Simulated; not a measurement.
Tetragonal perovskite PbTiO3, treated with PBE0+SOC (PAW).

Input file:

Input:
```yaml
crystal:
  lattice:
    - [3.904, 0.0, 0.0]
    - [0.0, 3.904, 0.0]
    - [0.0, 0.0, 4.152]
  atoms:
    - { symbol: Ti, position: [0.5, 0.5, 0.5365245195] }
    - { symbol: Pb, position: [0.0, 0.0, -0.0045117236] }
    - { symbol: O, position: [0.5, 0.5, 0.1105871102] }
    - { symbol: O, position: [0.0, 0.5, 0.6157000469] }
    - { symbol: O, position: [0.5, 0.0, 0.6157000469] }
basis:
  ecutwfc: 460
  ecutrho_ratio: 4
  xc_grid: 2
kpoints:
  mp_grid: { grid: [6, 6, 6] }
hamiltonian:
  xc: pbe0
  dispersion: none
  pseudopotentials: { kind: paw }
scf:
  occupations: { method: fermi_dirac, width: 0.01 }
  convergence: { dr2_threshold: 0.0000000005 }
output:
  forces: true
  stress: true
  eigenvalues: true
magnetization:
  noncollinear: true
  spin_orbit: true
```

Task: How many irreducible k-points, plane waves at Γ does the program set up, and what pressure does the run end with?

Result: 40 irreducible k-points, 1399 plane waves at Γ; P = -1.35 GPa, so the cell is stretched on average and, with the atoms held at these fractional positions, its volume would shrink at this level. Relaxing the atoms too could change that, since the polar displacements couple to the strain.

Output (set-up and result lines):

```
WARN output.stress: scf.exx.energy_threshold = 1e-6 eV is looser than the 5e-8 eV advised for a stress under a hybrid functional (1e-8 eV for each atom of the …
Crystal: 5 atoms, lattice volume = 63.282 Å³
Basis set: ecut = 460 eV, 1399 PW (Γ), exchange–correlation on 60×60×60 points (8 copies of the dense FFT grid, shifted against one another)
Bands: 54, of which v1, the nominal top of the filled ones, is band 44 counted from 1 (43 counted from 0)
Symmetry: 8 space group operations + 8 with time reversal
k-points: 40 of 216 (time reversal used)
Initial density: superposition of atomic densities (chi_scale 0.1, normalization cell, long waves kept (reshape's long-wave potential 0.00 eV rms))
Functional: x = pbe(κ = 0.804, μ = 0.2195149727645171), c = pbe(β = 0.06672455060314922), warm-up for x = 0.75 pbe(κ = 0.804, μ = 0.2195149727645171) + 0.25 exact, c = pbe(β = 0.06672455060314922)
Crystal: 5 atoms, lattice volume = 63.282 Å³
Initial density: handed on by an earlier stage of this run
Functional: x = 0.75 pbe(κ = 0.804, μ = 0.2195149727645171) + 0.25 exact, c = pbe(β = 0.06672455060314922)
Crystal: 5 atoms, lattice volume = 63.282 Å³
SCF 3 converged in 8 iterations: F = -16122.599027 eV  dr2 = 2.31e-10
Crystal: 5 atoms, lattice volume = 63.282 Å³
SCF 4 converged in 4 iterations: F = -16122.599027 eV  dr2 = 3.42e-11
Free energy (F): -16122.599027 eV
Internal energy: -16122.599027 eV  (E = F + TS)
E sigma→0 (E₀):  -16122.599027 eV
Fermi energy:    11.182627 eV
--- Forces (eV/Å), atoms counted from 1 ---
  atom   1  Ti    -0.00000000     0.00000000    -0.36401450
  atom   2  Pb    -0.00000000     0.00000000    -0.14830744
  atom   3  O      0.00000000     0.00000000     0.45493597
  atom   4  O      0.00000000    -0.00000000     0.02868112
  atom   5  O      0.00000000    -0.00000000     0.02868112
--- Stress (GPa, compression-positive) ---
       -1.517302      -0.000000       0.000000
       -0.000000      -1.517302      -0.000000
        0.000000      -0.000000      -1.007869
  P = ⅓ Tr σ = -1.3475 GPa (-13.475 kbar)
```

The PAW data were made under PBE.

Note: cell and atoms aren't relaxed at this level (largest force component 0.45 eV/Å, pressure -1.3 GPa).

It cost about 25 core-minutes (a rough figure) of CPU time.
